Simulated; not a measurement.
# Al on the Si site + 1 H (6H silicon carbide host)

Computed with PBE, PAW (plane waves to 420 eV). Set-up: 144-site cell; 2×2×1 shifted k-points; start: the Si(k) site; H at the bond centre; energies good to tenths of an eV; relaxed from one start, so a lower configuration may exist; flagged in the runs: a host whose relaxation on this sampling wasn't shown to rest.

Neighbours after relaxation, in Å: of the Al atom: H 1.72, C 1.91, C 1.93, C 1.97, C 2.32; of the H atom: C 1.11, Al 1.72, Si 2.10, C 2.14, Si 2.18, C 2.50.

Formation energies E_f are those of the neutral cell. Chemical conditions: C-rich (Δμ(Si) = -0.41 eV, Δμ(Al) = -0.16 eV, Δμ(H) = -0.32 eV, bounded by Al4C3 (R-3m), CH4 molecule; only phases computed here count, gases as isolated molecules at 0 K). Reference phases: Al: fcc Al, H: H2 molecule in a box, Si: silicon.

The name describes the start; the neighbours show where the atoms ended.

```csv
charge,moment (μB),largest move off a lattice site (Å),"E_f, C-rich (eV)"
0,not spin-polarised,0.28,1.91
```

Flagged in the runs: a host whose relaxation on this sampling wasn't shown to rest.
